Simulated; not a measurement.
Cost and result by functional for the adsorption energy of SiH3 on the 1x1 (111) surface of fcc Au (the real clean face reconstructs), one in a 2x2 cell, started at the site 'top Au', in the program (plane waves, PAW). Single points on the PBE structure, on one kind of machine; costs are rough ratios of the slab run's core time (references not counted) to the cheapest single point. r2SCAN's cost holds its higher cutoff (500 against 420 eV). Differences are taken against r2SCAN for comparison alone: no measured value is at hand, so the table doesn't rank accuracy.

Set-up: 20 atoms, 7.2 Å thick at the start under the adsorbate (thin: gaps and levels are the slab's own); mesh 6x6x1; 0.1 eV smearing; dipole correction on; 8 atoms held, the rest relaxed; symmetry of the start imposed; spin-polarised, no spin-orbit, no U, no dispersion correction. The starting moment vanished. At the end it is bonded to Au. In PBE it is, or lies within 0.03 eV of, the lowest of the starts that converged. These notes are the PBE run's. r2SCAN: The program's check for a lower electronic state was not made. Adsorption energies are against SiH4(g) − ½ H2(g). A negative adsorption energy means that the adsorbate is more stable on the surface than in its reference.

```csv
functional,relative cost,adsorption energy (eV),less r2SCAN (eV)
RPBE,1,0.05,0.34
r2SCAN,2,-0.29,0.00
PBE (the relaxed run's value),–,-0.15,0.14
```

The values span 0.34 eV, while the single points' costs differ by a factor of roughly 2. Differences are of unrounded values.

The program is a quantum-chemistry and plane-wave code.
